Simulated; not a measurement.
Base system: BaS in the rock salt structure (space group Fm-3m, No. 225; a = 6.4288 Å). Axes: x, y, z lie along the cube axes.

The values are results of plane-wave PAW DFT at the PBE level (unnamed code 420 eV), without spin-orbit coupling, not measurements.

Strains are applied to the cell and any free atomic positions relax; under biaxial strain the out-of-plane vector relaxes too.

One change was made to it. Results:

```csv
quantity,base,after
energy relative to the base (free energy F),0 meV/atom,+0.3 meV/atom
"pressure (mean of the normal stresses, compression positive)",-0.01 GPa,0.19 GPa
```

Name the change that was made.
A) biaxial strain −2.08 %, plane normal [111], relaxed out of plane
B) biaxial strain −0.42 %, plane normal [111], relaxed out of plane
C) biaxial strain +1.25 %, plane normal [111], relaxed out of plane
D) biaxial strain −1.25 %, plane normal [111], relaxed out of plane

B, biaxial strain −0.42 %, plane normal [111], relaxed out of plane. For comparison, the energy relative to the base in the other runs: biaxial strain −1.25 %, plane normal [111], relaxed out of plane gives +2.3 meV/atom; biaxial strain −2.08 %, plane normal [111], relaxed out of plane gives +6.5 meV/atom; biaxial strain +1.25 %, plane normal [111], relaxed out of plane gives +2.3 meV/atom.

Stability against distortions was not tested.
